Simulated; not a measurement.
C interstitial started as a split pair with N in metastable zinc-blende GaN: one set of geometries, relaxed with PBE, evaluated (PAW, plane waves to 420 eV, 500 eV under r2SCAN) with PBE, r2SCAN.

Cell and caveats: 64-site cell; 2×2×2 shifted k-points; start: split with N; charged states image-corrected; energies good to tenths of an eV; relaxed from one start, so a lower configuration may exist; flagged in the runs: a strain field that reaches the edge of the cell.

| quantity | PBE | r2SCAN |
|---|---|---|
| host gap (eV) | 1.54 | ___ |
| ε(+2/+1) above the VBM (eV) | 0.93 | ___ |
| largest moment on one atom at charge +1 (μB) | 0.20 | ___ |

Given the lower rungs, what does r2SCAN give?


- host gap (eV), r2SCAN: 1.94
- ε(+2/+1) above the VBM (eV), r2SCAN: 1.00
- largest moment on one atom at charge +1 (μB), r2SCAN: 0.23

The program is a first-principles code.
